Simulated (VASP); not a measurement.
## AlN: stress against strain

AlN (wurtzite, P6_3mc, 10.458 Å³/atom and stress up to 0.12 GPa in the relaxed cell, c along z) under a strain ε along a direction in the basal plane (axis x), the other axes held. PBEsol in VASP (plane waves, PAW), 600 eV, 12×12×6 Γ-centred mesh, Gaussian smearing 0.05 eV; ions are relaxed, or left where forces stay under 0.02 eV/Å, within the symmetry of each cell. Stress is positive for a compressed cell.

Here s stands for strain and y for stress xx.

```
strain (%)  stress xx (GPa)
----------  ---------------
-3.00                     ?
-1.50                  5.85
-1.00                  3.83
-0.50                  1.86
0.00                  -0.07
0.50                  -1.98
1.00                  -3.81
1.50                  -5.60
```

**Question.** Using a straight line, estimate the missing y at s = -3.00 from the other rows, showing the fit.

**Answer.** Means: s 0, y 0.011. About the means, the sum of products is -26.735 and the sum of squares of s is 7.0000; the slope is their ratio. Least squares gives y = 0.011 - 3.8193·s. Residuals (row less fit): 0.110, 0.000, -0.061, -0.081, -0.081, -0.002, 0.118; standard error 0.093 (degrees of freedom: 5). The slope gives the elastic constant C11 = 382 ± 4 GPa (± standard error of the fit, which holds the terms cut off). At the withheld row, y = 0.011 - 3.8193 × (-3.0) = 11.469 GPa. The calculation gives 12.21 GPa, 0.741 GPa above the prediction (4.2 % of the range of y in the table). The row lies outside the fitted rows, so this is an extrapolation. From the scatter of the fitted rows alone, a prediction at this place has a standard error of 0.144 GPa, so the miss is 5.1 times that.

A polynomial of degree 2 through the 12 other runs of the series gives 12.20 there, so most of the miss is curvature that the fit leaves out. Rows are the converged runs of the series near zero and its far end, less any whose ions stayed unrelaxed beside relaxed ones; series whose fitted rows scatter by over a few per cent of the range, as at a crossing or softening among them, aren't shown in this form. Most that stay on the fit to the last digits aren't either.
